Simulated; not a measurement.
Consider PbTiO3 in the cubic perovskite structure (space group Pm-3m, No. 221).

```xyz
5
Lattice="3.9350 0.0000 0.0000 0.0000 3.9350 0.0000 0.0000 0.0000 3.9350" Properties=species:S:1:pos:R:3 pbc="T T T"
Pb     0.0000     0.0000     0.0000
Ti     1.9675     1.9675     1.9675
O      0.0000     1.9675     1.9675
O      1.9675     1.9675     0.0000
O      1.9675     0.0000     1.9675
```

Cartesian axes are those of the cell as printed.

The values are results of r2SCAN/PAW, scalar-relativistic without spin-orbit coupling, not measurements.

Base values:

The shortest interatomic distance is 1.968 Å.

The change: tensile biaxial strain of 3.87 % in the plane normal to [110], as in epitaxy on a mismatched substrate; the out-of-plane cell vector and the atoms relax.

### Question
What does the calculation give for the shortest interatomic distance after the change?

### Answer
The shortest interatomic distance grows by 0.013 Å (1.968 Å → 1.981 Å).

### Question
Predict the new energy relative to the base.

### Answer
The energy rises by 38 meV/atom.

Stability against distortions was not tested. All final runs are without spin polarisation. Many cubic perovskites are stable only at high temperature; tilts and polar distortions were not tested. This is not the structure that PbTiO3 has at room temperature and ambient pressure.
